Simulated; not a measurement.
Here is the system:

A slab with vacuum along the third vector:

```xyz
10
Lattice="3.1990 0.0000 0.0000 0.0000 5.1791 0.0000 0.0000 0.0000 28.5000" Properties=species:S:1:pos:R:3 pbc="T T T"
Mg     1.5995     1.2948     8.3987
Mg     0.0000     3.8843     9.1215
Mg     0.0000     1.2948    11.1226
Mg     1.5995     3.8843    11.9049
Mg     1.5995     1.2948    13.8494
Mg     0.0000     3.8843    14.6506
Mg     0.0000     1.2948    16.5951
Mg     1.5995     3.8843    17.3774
Mg     1.5995     1.2948    19.3785
Mg     0.0000     3.8843    20.1013
```

Set-up: 10 atoms, 12.0 Å thick at the start; mesh 12x7x1; 0.1 eV smearing; dipole correction on; single point; on the structure that PBE left under its start's symmetry; no spin, no spin-orbit, no U.

**Question.** What is the computed surface energy (mean of both faces) (r2SCAN, at the PBE geometry)?

**Answer.** 43 meV/Å²

**Question.** Estimate the work function of the top face that r2SCAN, at the PBE geometry returns for this input.

**Answer.** 3.61 eV
